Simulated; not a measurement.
Structures of equal composition on the (0001) surface of 4H silicon carbide (Si plane on top): (√3x√3)R30° B adatom at H3; (√3x√3)R30° B adatom at T4. The slabs share one bottom face, and each structure is named by its start. These are constructed structures in small cells; real faces may alloy, dewet or reconstruct in larger ones, and not all known structures of the face are among them. Slabs of about 10 Å with all that they carry, Fermi-Dirac smearing of 0.025 eV. Bottom of the slabs: H caps. Relaxed from the named starts with such symmetry as they have, on meshes of like density; energies extrapolated to zero smearing; no spin-orbit coupling, no U. Spin-polarised runs, if any, are marked in brackets, and their order is one that fits the cell; the others ran without spin. Where a second, spin-polarised start was run, the lower counts.

Host crystal: 4H silicon carbide, with a band gap (PBE, scalar-relativistic without spin-orbit coupling).

The numbers are results of HSE06, at the PBE geometry (plane waves to 420 eV, PAW), not measurements.

### Question
Put the candidates in order of energy per 1x1 cell, lowest first, for HSE06, at the PBE geometry.

### Answer
(√3x√3)R30° B adatom at T4 (0.000 eV), (√3x√3)R30° B adatom at H3 (0.627 eV)
